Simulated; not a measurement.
## BaTiO3: response to strain

The parent structure is BaTiO3 in the cubic perovskite structure (space group Pm-3m, No. 221; a = 4.019 Å). Axes: x, y, z lie along the cube axes.

Strains are applied to the cell and any free atomic positions relax.

Computed with PBE (plane waves to 420 eV, PAW, scalar-relativistic without spin-orbit coupling).

Candidates:
(a) tensor shear ε_xy = +1.00 %
(b) tensor shear ε_xy = +2.00 %
(c) tensor shear ε_xy = +1.33 %
(d) tensor shear ε_xy = +0.67 %
(e) tensor shear ε_xy = +0.33 %

Notes on the quantities. energy relative to the base: free energy F.

### Question
Order them by energy relative to the base, lowest first.

### Answer
(e) tensor shear ε_xy = +0.33 % (+0.2 meV/atom), (d) tensor shear ε_xy = +0.67 % (+0.8 meV/atom), (a) tensor shear ε_xy = +1.00 % (+1.9 meV/atom), (c) tensor shear ε_xy = +1.33 % (+3.4 meV/atom), (b) tensor shear ε_xy = +2.00 % (+7.7 meV/atom)

No phonon test of stability was made. All final runs are without spin polarisation. Many cubic perovskites are stable only at high temperature; tilts and polar distortions were not tested. This is not the structure that BaTiO3 has at room temperature and ambient pressure.

The program is a code for electronic structure.
